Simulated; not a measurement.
```yaml
crystal:
  lattice:
    - [5.06696, 0.00000, 0.00000]
    - [0.00000, 5.06696, 0.00000]
    - [0.00000, 0.00000, 5.20916]
  atoms:
    - { symbol: Hf, position: [0.50000, 0.00000, 0.00000] }
    - { symbol: Hf, position: [0.00000, 0.50000, 0.00000] }
    - { symbol: Zr, position: [0.00000, 0.00000, 0.50000] }
    - { symbol: Hf, position: [0.50000, 0.50000, 0.50000] }
    - { symbol: O, position: [0.75122, 0.24878, 0.19560] }
    - { symbol: O, position: [0.24878, 0.75122, 0.19560] }
    - { symbol: O, position: [0.74815, 0.25185, 0.69708] }
    - { symbol: O, position: [0.25185, 0.74815, 0.69708] }
    - { symbol: O, position: [0.74815, 0.74815, 0.30292] }
    - { symbol: O, position: [0.25185, 0.25185, 0.30292] }
    - { symbol: O, position: [0.75122, 0.75122, 0.80440] }
    - { symbol: O, position: [0.24878, 0.24878, 0.80440] }
```

No spin polarisation.

The values are results of r2SCAN (plane waves to 500 eV, PAW, without spin-orbit coupling), not measurements. Settings: 7×7×7 k-points, 0.05 eV Fermi–Dirac smearing.

### Question
What band gap does the calculation give?

### Answer
5.01 eV.

### Question
What gap character (in this cell's own zone, which can be folded) does the calculation give?

### Answer
Indirect, Z → Γ.

Each cell is one ordered arrangement of few atoms, which overstates ordering effects compared with a random alloy. With Hf present, leaving out spin-orbit coupling can change the band edges. Stability against distortions was not tested. The cell was made from HfO2 by this change: x(Zr) = 0.25, 12 atoms, P-42m.

The program is a first-principles code.
